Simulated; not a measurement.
We consider GaS (P6₃/mmc, No. 194, 8 atoms in the cell; start mp-556742), described by dielectric-dependent PBEsol hybrid (plane waves, PAW).

Run with plane-wave cutoff 460 eV, 9×9×2 k mesh (along the axes of the cell as run), Fermi–Dirac smearing 0.01 eV, exact-exchange fraction 0.162 as found, scalar-relativistic PAW data made under PBE.

Cell (relaxed with PBEsol):

```yaml
crystal:
  lattice:
    - [3.56853, 0.00000, 0.00000]
    - [-1.78426, 3.09044, 0.00000]
    - [0.00000, 0.00000, 16.13027]
  atoms:
    - { symbol: Ga, position: [0.00000, 0.00000, 0.17445] }
    - { symbol: Ga, position: [0.00000, 0.00000, 0.82555] }
    - { symbol: Ga, position: [0.00000, 0.00000, 0.67445] }
    - { symbol: Ga, position: [0.00000, 0.00000, 0.32555] }
    - { symbol: S, position: [0.66667, 0.33333, 0.10708] }
    - { symbol: S, position: [0.33333, 0.66667, 0.89292] }
    - { symbol: S, position: [0.33333, 0.66667, 0.60708] }
    - { symbol: S, position: [0.66667, 0.33333, 0.39292] }
```

### Question
Give the computed band gap and smallest direct gap on the k points sampled.

### Answer

* **band gap**: 2.79 eV (indirect)
* **smallest direct gap on the k points sampled**: 2.99 eV

Note: cell and atoms aren't relaxed at this level (pressure -0.7 GPa); the cell has widely spaced layers and the level no dispersion term, so their spacing and the moduli can rest on weak binding.

Spin–orbit coupling is not included.

Static lattice: no zero-point or thermal effects.

A start named mp-… is a Materials Project structure, which need not be a measured phase.

The program is an electronic-structure code.
